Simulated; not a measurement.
```
CELL_PARAMETERS angstrom
      8.34465     0.00000     0.00000
     -4.17233     7.22668     0.00000
      0.00000     0.00000    30.58400
ATOMIC_POSITIONS crystal
  S  0.24411 0.05070 0.31112
  S  0.38420 0.47820 0.31158
  S  0.52180 0.90599 0.31158
  S  0.66667 0.33333 0.31363
  S  0.80659 0.75589 0.31112
  S  0.94930 0.19341 0.31112
  S  0.09401 0.61580 0.31158
  Mo 0.18910 0.23934 0.36141
  Mo 0.33333 0.66667 0.36230
  Mo 0.47782 0.09601 0.36422
  Mo 0.61819 0.52218 0.36422
  Mo 0.76066 0.94976 0.36141
  Mo 0.90399 0.38181 0.36422
  Mo 0.05024 0.81090 0.36141
  S  0.23516 0.05217 0.41260
  S  0.36961 0.47220 0.41559
  S  0.52780 0.89741 0.41559
  S  0.66667 0.33333 0.41974
  S  0.81701 0.76484 0.41260
  S  0.94783 0.18299 0.41260
  S  0.10259 0.63039 0.41559
  Rh 0.22010 0.10158 0.48379
  Rh 0.22987 0.44605 0.48415
  Rh 0.21619 0.77013 0.48415
  Rh 0.55731 0.10922 0.48098
  Rh 0.55190 0.44269 0.48098
  Rh 0.55395 0.78381 0.48415
  Rh 0.89842 0.11851 0.48379
  Rh 0.89078 0.44810 0.48098
  Rh 0.88149 0.77990 0.48379
  Rh 0.10600 0.88458 0.55442
  Rh 0.11542 0.22142 0.55442
  Rh 0.10832 0.54963 0.55353
  Rh 0.44131 0.89168 0.55353
  Rh 0.44648 0.22208 0.55365
  Rh 0.45037 0.55869 0.55353
  Rh 0.77858 0.89400 0.55442
  Rh 0.77792 0.22440 0.55365
  Rh 0.77560 0.55352 0.55365
  Rh 0.00000 0.00000 0.62348
  Rh 0.00000 0.33333 0.62306
  Rh 0.00000 0.66667 0.62305
  Rh 0.33333 0.00000 0.62306
  Rh 0.33333 0.33333 0.62305
  Rh 0.33333 0.66667 0.62265
  Rh 0.66667 0.00000 0.62305
  Rh 0.66667 0.33333 0.62343
  Rh 0.66667 0.66667 0.62306
  Rh 0.22222 0.11111 0.69229
  Rh 0.22222 0.44444 0.69193
  Rh 0.22222 0.77778 0.69193
  Rh 0.55556 0.11111 0.69228
  Rh 0.55556 0.44444 0.69228
  Rh 0.55556 0.77778 0.69193
  Rh 0.88889 0.11111 0.69229
  Rh 0.88889 0.44444 0.69228
  Rh 0.88889 0.77778 0.69229
```

These are PBE+D3(BJ) (plane waves to 420 eV, PAW) values and carry that method's errors. Scalar-relativistic, without spin–orbit coupling; the runs are not spin-polarised. Its k-point mesh 5×5×1, Fermi–Dirac width 0.05 eV. A dipole correction is on.

Name the layers and their stacking, and give its binding and band alignment.

Rh-slab (3×3) on MoS2 (√7×√7), started at antiparallel, shifted by (2/3,1/3) (MoS2 trigonal-prismatic (1H); layers strained to one cell); the local minimum reached from a spacing of 2.9 Å, and another start can end elsewhere.
* **step of the vacuum level across the stack (top less bottom)**: +0.17 eV
* **in-plane strain of Rh-slab against the same thin slab relaxed alone**: +4.7 %
* **interaction energy of the frozen layers**: -134.8 meV/Å²
* **interaction energy without the D3 term at this geometry**: -55.2 meV/Å²
* **work functions of the lower and upper faces**: 4.89 and 5.05 eV
* **estimate of the barrier from a rigid shift of the sheet's edges**: withheld, since binding this strong or this close can mix the sheet's bands with the metal's
* **work function of the Rh-slab alone, frozen as in the stack, at the face that would meet MoS2**: 5.06 eV
* **electron barrier by the Schottky–Mott rule, from the layers frozen as in the stack**: 0.95 eV
